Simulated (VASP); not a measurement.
**Si: stress against strain**

Si (diamond, Fd-3m, 20.075 Å³/atom at rest, cube axes along x, y and z) under an equal strain ε along x and y, with z held. PBEsol in VASP (plane waves, PAW), 480 eV, 10×10×10 Γ-centred mesh, Gaussian smearing 0.05 eV; ions are relaxed within the symmetry of each cell. Stress is positive for a compressed cell.

Here s stands for strain and y for stress xx.

| strain (%) | stress xx (GPa) |
|---|---|
| -3.00 | ? |
| -1.50 | 3.50 |
| -1.00 | 2.29 |
| -0.50 | 1.12 |
| 0.00 | 0.00 |
| 0.50 | -1.07 |
| 1.00 | -2.10 |
| 1.50 | -3.08 |

The 7 complete rows are fitted with a straight line, y against s. Means: s 0, y 0.094. About the means, the sum of products is -15.355 and the sum of squares of s is 7.0000; the slope is their ratio. Least squares gives y = 0.094 - 2.1936·s. Residuals (row less fit): 0.116, 0.002, -0.071, -0.094, -0.067, 0.000, 0.116; standard error 0.095 (degrees of freedom: 5). The slope gives the elastic constants C11 + C12 = 219 ± 4 GPa.

Q: What does the fit predict for y at s = -3.00, and how far is the calculated value from it?

A: y = 0.094 - 2.1936 × (-3.0) = 6.675 GPa. The calculation gives 7.46 GPa, 0.785 GPa above the prediction (7.4 % of the range of y in the table). The row lies outside the fitted rows, so this is an extrapolation. From the scatter of the fitted rows alone, a prediction at this place has a standard error of 0.148 GPa, so the miss is 5.3 times that.

One order more, fitted to all 13 runs of the series, follows each within 0.01, so the miss is the next term of a smooth law. Rows are the converged runs of the series near zero and its far end; series whose fitted rows scatter by over a few per cent of the range, as at a crossing or softening among them, aren't shown in this form. Most that stay on the fit to the last digits aren't either.
